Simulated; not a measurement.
Consider ZrS2 in the CdI2 type structure (space group P-3m1, No. 164; a = 3.635 Å, c = 5.720 Å; layered, stacked along the Cartesian z axis). Axes: x lies along a and z along c of the hexagonal cell.

Modification: uniaxial strain ε_xx = −4.52 %, all other strain components held at zero, atoms relaxed at fixed cell.

Levels (PAW): PBE-D3(BJ) (420 eV, without spin-orbit coupling); HSE06+SOC (420 eV, noncollinear with spin-orbit coupling).

The geometry is relaxed with PBE-D3(BJ).

| Property | Result |
|---|---|
| PBE-D3(BJ) lowest conduction level above the VBM at special points | M₂ 0.30 eV; L₂ 0.47 eV; V₂ 0.69 eV; Γ 1.24 eV |
| PBE-D3(BJ) valence-band top at Γ | 0.00, -0.04, -0.30 eV |

**Question.** What does HSE06+SOC give at this geometry for the lowest conduction level above the VBM at special points and valence-band top at Γ?

**Answer.** The lowest conduction level above the VBM at special points changes from M₂ 0.30 eV; L₂ 0.47 eV; V₂ 0.69 eV; Γ 1.24 eV to M₂ 0.98 eV; L₂ 1.18 eV; V₂ 1.38 eV; Γ 2.04 eV; the valence-band top at Γ (three highest Kramers pairs, from the VBM) changes from 0.00, -0.04, -0.30 eV to 0.00, -0.09, -0.38 eV.

Single points use the geometry relaxed with PBE-D3(BJ). The hybrid gap comes from the SCF mesh plus the semilocal run's edge points and a few special points and is an upper bound. The spin-orbit shifts are approximate. The levels and masses belong to the bands next to the band gap. No phonon test of stability was made. k-point labels follow each cell's own Brillouin zone.
